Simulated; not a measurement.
Consider the following.

```
CELL_PARAMETERS angstrom
      0.00000     2.50549     2.50549
      2.50549     0.00000     2.50549
      2.50549     2.50549     0.00000
ATOMIC_POSITIONS crystal
  I  0.75000 0.75000 0.75000
  Cu 0.00000 0.00000 0.00000
```

No spin polarisation.

Method: PBE (plane waves to 420 eV, PAW, no spin-orbit coupling), earlier PAW set. k-mesh 9×9×9 (Γ-centred); smearing 0.05 eV (Fermi–Dirac).

Task: What hole mass (degenerate bands, along [100]) does the calculation give?

Result: 0.22 mₑ (at Γ).

Task: What is the computed smallest direct gap?

Result: 3.18 eV.

Task: What band gap does the calculation give?

Result: 1.08 eV (indirect, from Γ to the mesh point nearest X; the mesh does not contain X itself).

Task: What is the computed width of the top valence band?

Result: 4.83 eV.

Spin-orbit coupling, missing from the scalar runs, can matter with I. Load acts through the strain it causes; cell and atoms are relaxed under it. Effective masses come from finite differences of ±0.01 Å⁻¹. Whether these cells are dynamically stable was not tested. Tetrahedral semiconductors of this kind turn to denser phases somewhere between about 1 and 50 GPa; those were not computed, so this zinc blende cell at 100 GPa is hypothetical, well past the real transition. All final runs are without spin polarisation. The cell was made from CuI in the zinc blende structure (space group F-43m, No. 216) by this change: pressure 100 GPa.

The program is a quantum-chemistry and plane-wave code.
